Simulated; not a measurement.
We look at the surface energy of the Ru(0001) slab, the mean of its two faces. Reaction: 20 Ru (hcp) → cell A.

A: a slab of Ru (hcp, P6₃/mmc) cut along (0001), 20 atoms, hexagonal cell of 2.72 Å (6.4 Å²), symmetry P-3m1 within 0.02 Å, 40.6 Å thick under 16 Å of vacuum, in-plane vectors held at the crystal's; planes from bottom to top: Ru × 20; all atoms within 0.5 Å of the crystal's sites, in a cell too small to show a reconstruction; spin state with PBE: run without spin.

Setting: static, neutral cells (PAW) whose structures rest at the PBE level. The program runs with its PAW set soft_1. Other levels take these structures. The lattices are those relaxed with PBE, so at other levels the solids can be strained, which adds to the spread. Larger cells are relaxed from a start prepared with the learned potential CHGNet till forces fall under 0.03 eV/Å, which some starts already meet. A dispersion term (D3(BJ), or D4 for r2SCAN) was computed beside these levels and is taken off wherever the name lacks it. Space groups of crystals are read within 0.01 Å.

Measured surface energy, not of this face alone: 3.04 J/m² (estimated from liquid surface tension; average face; as tabulated in arXiv:1906.07467). It is no value for one ideal face, so it sets the scale and ranks no level.

Task: What do the levels (PBE, LDA, PBEsol, RPBE, r2SCAN) give beside the measured value?

Result: 
```
Method  computed (J/m²)  computed less measured
------  ---------------  ----------------------
PBE                2.63                   -0.41
LDA                3.20                    0.16
PBEsol             3.03                   -0.01
RPBE               2.40                   -0.64
r2SCAN             2.84                   -0.20
```

The levels shown span 0.80 J/m², from RPBE (2.40) to LDA (3.20).
